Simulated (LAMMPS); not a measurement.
An MD run on HfO2 (fluorite) with 30 % of Hf sites Yb, with oxygen vacancies for neutrality, 730 atoms, at 1000 K and 0 GPa, heated as the crystal.

Level of theory: classical MD, Buckingham potential of Lewis and Catlow, J. Phys. C 18, 1149 (1985), first set, used with rigid ions (no shells), PPPM sums, short-range terms cut at 10 Å, modified for these runs by an r^-4 repulsive force inside the short-range force's maximum (LAMMPS).

```
Property                                                                                                                                   Result
------------------------------------------------------------  -----------------------------------------------------------------------------------
state found                                                                                  solid: cations stay on their fluorite sites, but oxygens lie 0.56 Å off theirs on average, past the 0.35 Å limit below, so the oxygen sublattice has left the ideal fluorite arrangement; about 3 % of them hop within 100 ps
density                                                                                                                       9.899 ± 0.002 g/cm³
volume per atom                                                                                                            12.148 ± 0.002 Å³/atom
enthalpy per atom                                                                                                       -34.1875 ± 0.0009 eV/atom
first peak of g(r), Hf-O                                                                                                       2.12 Å, height 7.0
first peak of g(r), O-Yb                                                                                                       2.25 Å, height 5.0
coordination number of O by Yb                                                                                           1.19 (counted to 3.26 Å)
coordination number of Yb by O                                                                                           7.40 (counted to 3.26 Å)
most common O-Hf-O angle                                       at the 3° bin centred on 70.5°, after smoothing over three bins (mean of all 102°)
most common Hf-O-Yb angle                                     at the 3° bin centred on 106.5°, after smoothing over three bins (mean of all 107°)
most common Yb-O-Yb angle                                     at the 3° bin centred on 103.5°, after smoothing over three bins (mean of all 104°)
mean frequency of the vibrational (phonon) density of states                                                                             11.9 THz
cost                                                                                                                      roughly 40 core-minutes
```

Potential: Lewis and Catlow, J. Phys. C 18, 1149 (1985), first set; O-O C6 of 27.879 eV Å6 from the Catlow library, as the file leaves it open.

Caution: the potential ionic pair potential lewis1985a is fitted to static crystal properties with a polarisable anion, which is rigid here. Caution: the random arrangement on this lattice is imposed, and need not be a phase that exists in equilibrium.

States go by the mean squared displacement: a species diffuses where it passes 1.5 Å², still rises and gives D over 1e-6 cm²/s; a crystal has left its structure where atoms lie 0.35 Å off their sites on average or a cubic box changes its shape by 3 %, or the axial ratios of another lie 8 % off the starting cell's, which the potential's own relaxation can also do.

Errors shown are sampling errors alone. The enthalpy counts from separated ions, not from atoms or elements.

| r (Å) | g(r), Hf-O | g(r), O-Yb |
|---|---|---|
| 1.740 | 0.000 | 0.000 |
| 1.780 | 0.009 | 0.000 |
| 1.820 | 0.021 | 0.000 |
| 1.860 | 0.123 | 0.019 |
| 1.900 | 0.515 | 0.045 |
| 1.940 | 1.41 | 0.078 |
| 1.980 | 2.72 | 0.366 |
| 2.020 | 4.58 | 0.688 |
| 2.060 | 6.10 | 1.59 |
| 2.100 | 6.99 | 2.64 |
| 2.140 | 6.68 | 3.47 |
| 2.180 | 6.11 | 4.44 |
| 2.220 | 5.21 | 5.03 |
| 2.260 | 3.90 | 4.85 |
| 2.300 | 3.24 | 4.91 |
| 2.340 | 2.44 | 4.26 |
| 2.380 | 1.84 | 3.60 |
| 2.420 | 1.38 | 3.01 |
| 2.460 | 0.931 | 2.50 |
| 2.500 | 0.765 | 2.09 |
| 2.540 | 0.562 | 1.54 |
| 2.580 | 0.416 | 1.24 |
| 2.620 | 0.317 | 0.908 |
| 2.660 | 0.255 | 0.766 |
| 2.700 | 0.183 | 0.587 |
| 2.740 | 0.154 | 0.500 |
| 2.780 | 0.118 | 0.372 |
| 2.820 | 0.094 | 0.246 |
| 2.860 | 0.074 | 0.223 |
| 2.900 | 0.054 | 0.182 |
| 2.940 | 0.046 | 0.113 |
| 2.980 | 0.034 | 0.077 |
| 3.020 | 0.026 | 0.068 |
| 3.060 | 0.021 | 0.042 |
| 3.100 | 0.017 | 0.037 |
| 3.140 | 0.013 | 0.026 |
| 3.180 | 0.011 | 0.032 |
| 3.220 | 0.012 | 0.028 |
| 3.260 | 0.004 | 0.003 |
| 3.300 | 0.005 | 0.015 |
| 3.340 | 0.007 | 0.029 |
| 3.380 | 0.008 | 0.009 |
| 3.420 | 0.006 | 0.031 |
| 3.460 | 0.013 | 0.041 |
| 3.500 | 0.010 | 0.027 |
| 3.540 | 0.024 | 0.039 |
| 3.580 | 0.024 | 0.087 |
| 3.620 | 0.047 | 0.075 |
| 3.660 | 0.058 | 0.122 |
| 3.700 | 0.089 | 0.196 |
| 3.740 | 0.148 | 0.231 |
| 3.780 | 0.202 | 0.302 |
| 3.820 | 0.296 | 0.405 |
| 3.860 | 0.418 | 0.532 |
| 3.900 | 0.585 | 0.614 |
| 3.940 | 0.865 | 0.917 |
| 3.980 | 1.19 | 1.15 |
| 4.020 | 1.50 | 1.48 |
| 4.060 | 1.87 | 1.71 |
| 4.100 | 2.31 | 1.96 |
| 4.140 | 2.66 | 2.44 |
| 4.180 | 3.14 | 2.57 |
| 4.220 | 3.38 | 2.91 |
| 4.260 | 3.54 | 2.96 |
| 4.300 | 3.54 | 3.08 |
| 4.340 | 3.43 | 3.23 |
| 4.380 | 3.16 | 2.99 |
| 4.420 | 2.87 | 2.67 |
| 4.460 | 2.32 | 2.45 |
| 4.500 | 2.03 | 2.05 |
| 4.540 | 1.54 | 1.62 |
| 4.580 | 1.17 | 1.31 |
| 4.620 | 0.827 | 1.01 |
| 4.660 | 0.608 | 0.795 |
| 4.700 | 0.438 | 0.590 |
| 4.740 | 0.309 | 0.389 |
| 4.780 | 0.204 | 0.311 |
| 4.820 | 0.148 | 0.221 |
| 4.860 | 0.111 | 0.133 |
| 4.900 | 0.094 | 0.116 |
| 4.940 | 0.101 | 0.098 |
| 4.980 | 0.074 | 0.088 |
| 5.020 | 0.104 | 0.117 |
| 5.060 | 0.121 | 0.133 |
| 5.100 | 0.157 | 0.162 |
| 5.140 | 0.200 | 0.241 |
| 5.180 | 0.267 | 0.326 |
| 5.220 | 0.373 | 0.449 |
| 5.260 | 0.485 | 0.508 |
| 5.300 | 0.622 | 0.734 |
| 5.340 | 0.801 | 0.840 |
| 5.380 | 0.989 | 1.07 |
| 5.420 | 1.18 | 1.41 |
| 5.460 | 1.45 | 1.50 |
| 5.500 | 1.63 | 1.66 |
| 5.540 | 1.75 | 1.74 |
| 5.580 | 1.82 | 1.84 |
| 5.620 | 1.83 | 1.85 |
| 5.660 | 1.79 | 1.75 |
| 5.700 | 1.67 | 1.71 |
| 5.740 | 1.50 | 1.48 |
| 5.780 | 1.35 | 1.29 |

| t (ps) | MSD (Å²), Hf | MSD (Å²), O | MSD (Å²), Yb |
|---|---|---|---|
| 0.1000 | 0.050 | 0.097 | 0.067 |
| 0.2000 | 0.042 | 0.098 | 0.056 |
| 0.3000 | 0.038 | 0.095 | 0.044 |
| 0.4000 | 0.040 | 0.097 | 0.053 |
| 0.5000 | 0.036 | 0.097 | 0.048 |
| 0.6000 | 0.036 | 0.097 | 0.046 |
| 0.7000 | 0.037 | 0.097 | 0.050 |
| 0.8000 | 0.037 | 0.100 | 0.047 |
| 1.000 | 0.042 | 0.105 | 0.054 |
| 1.100 | 0.040 | 0.102 | 0.053 |
| 1.400 | 0.036 | 0.103 | 0.050 |
| 1.600 | 0.043 | 0.110 | 0.053 |
| 1.900 | 0.036 | 0.104 | 0.047 |
| 2.300 | 0.040 | 0.113 | 0.052 |
| 2.700 | 0.039 | 0.110 | 0.050 |
| 3.200 | 0.038 | 0.112 | 0.049 |
| 3.700 | 0.038 | 0.116 | 0.050 |
| 4.400 | 0.039 | 0.116 | 0.051 |
| 5.200 | 0.040 | 0.120 | 0.051 |
| 6.200 | 0.040 | 0.122 | 0.052 |
| 7.300 | 0.040 | 0.125 | 0.052 |
| 8.600 | 0.040 | 0.129 | 0.051 |
| 10.20 | 0.040 | 0.130 | 0.052 |
| 12.00 | 0.040 | 0.136 | 0.053 |
| 14.20 | 0.040 | 0.139 | 0.052 |
| 16.70 | 0.041 | 0.145 | 0.053 |
| 19.80 | 0.041 | 0.155 | 0.053 |
| 23.30 | 0.041 | 0.165 | 0.053 |
| 27.50 | 0.042 | 0.176 | 0.054 |
| 32.50 | 0.043 | 0.190 | 0.054 |
| 38.30 | 0.043 | 0.207 | 0.054 |
| 45.20 | 0.044 | 0.222 | 0.055 |
| 53.40 | 0.045 | 0.247 | 0.056 |
| 63.00 | 0.047 | 0.283 | 0.057 |
